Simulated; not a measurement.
A structure of Co(Si,Ge) alloy cell Co4GeSi3 (FeSi (B20) type start) off equilibrium:

```
CELL_PARAMETERS angstrom
      4.47315     0.00367     4.47323
     -0.00178     4.47936     4.47869
     -0.00114    -4.47137     4.47070
ATOMIC_POSITIONS crystal
  Co 0.86256 0.06432 0.42371
  Co 0.84864 0.57808 0.93830
  Co 0.64055 0.28148 0.93418
  Co 0.64728 0.77949 0.42325
  Co 0.34631 0.58177 0.72181
  Co 0.36191 0.06635 0.20706
  Co 0.14125 0.07049 0.93211
  Co 0.14710 0.58126 0.42158
  Si 0.15842 0.42199 0.07863
  Si 0.15741 0.91723 0.57882
  Ge 0.34450 0.23551 0.58017
  Si 0.34203 0.73530 0.07958
  Si 0.65929 0.92201 0.76399
  Si 0.65663 0.42236 0.26227
  Ge 0.84115 0.42228 0.57870
  Si 0.84497 0.92010 0.07586
```

Method: PBE (plane waves to 420 eV, PAW). Scalar-relativistic, without spin–orbit coupling; the runs are not spin-polarised. Its k-point mesh 7×6×6, Fermi–Dirac width 0.05 eV.

What forces act on the atoms (eV/Å, in the order given), and what is the pressure?


```
atom      Fx      Fy      Fz
----  ------  ------  ------
Co1   -0.094   0.042   0.158
Co2    0.156   0.064  -0.129
Co3    0.107   0.117  -0.086
Co4   -0.165   0.076   0.164
Co5    0.135  -0.114  -0.105
Co6   -0.014   0.028   0.022
Co7   -0.006   0.067  -0.004
Co8   -0.073  -0.372  -0.114
Si9   -0.057   0.002   0.042
Si10   0.051   0.031   0.016
Ge11  -0.049   0.139  -0.016
Si12  -0.013  -0.010   0.029
Si13   0.078  -0.001  -0.053
Si14  -0.051  -0.011   0.084
Ge15   0.021   0.008  -0.007
Si16  -0.027  -0.064  -0.002
```

Pressure: 0.91 GPa.
